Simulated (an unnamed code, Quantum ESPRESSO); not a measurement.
A Quantum ESPRESSO input for a self-consistent single point of Ti2Cu (I4/mmm, 3 atoms in the cell) (DFT, PBEsol, plane waves, GBRV 1.5 ultrasoft (PBESOL) pseudopotentials):

```fortran
&CONTROL
   calculation = 'scf'
   prefix = 'Ti2Cu'
   outdir = './tmp'
   pseudo_dir = './'
   tprnfor = .true.
   tstress = .true.
/
&SYSTEM
   ibrav = 7
   A = 2.973942000
   C = 10.812720000
   nat = 3
   ntyp = 2
   ecutwfc = 50
   ecutrho = 400
   occupations = 'smearing'
   smearing = 'fd'
   degauss = 0.0099958
/
&ELECTRONS
   conv_thr = 1.0e-11
   mixing_beta = 0.7
/
ATOMIC_SPECIES
Ti    47.8670  ti_pbesol_v1.4.uspp.F.UPF
Cu    63.5460  cu_pbesol_v1.2.uspp.F.UPF
ATOMIC_POSITIONS {bohr}
Ti    0.000000000    0.000000000   13.513621433
Ti    0.000000000    0.000000000    6.919458029
Cu    0.000000000    0.000000000    0.000000000
K_POINTS {automatic}
11 11 11  0 0 0
```

Question: Write the same calculation as an input for the unnamed code.

Answer: One input that does it (others would too):

Unnamed-code input:
```yaml
# Ti2Cu
crystal:
  lattice:
    - [-1.486971, 1.486971, 5.406360]
    - [1.486971, -1.486971, 5.406360]
    - [1.486971, 1.486971, -5.406360]
  atoms:
    - { symbol: Ti, position_ang: [0.000000, -0.000000, 7.151100] }
    - { symbol: Ti, position_ang: [-0.000000, 0.000000, 3.661620] }
    - { symbol: Cu, position_ang: [0.000000, 0.000000, 0.000000] }
basis:
  ecutwfc: 420.0 eV
kpoints:
  mp_grid:
    grid: [11, 11, 11]
hamiltonian:
  xc: pbesol
  pseudopotentials:
    paw: { folder: ./paw }
    kind: paw
scf:
  occupations:
    method: fermi_dirac
    width: 0.136 eV
output:
  forces: true
  eigenvalues: true
  stress: true
```

Basis, cutoffs, solver keys and any potentials are the target program's own. This input uses DFT, PBEsol, plane waves, PAW files made with PBE.

The starting cell comes from a database of computed structures (which also holds hypothetical and non-ambient phases and stackings), without a prior relaxation at this level. Its lattice was rescaled by a random factor within 2.5 % of one.
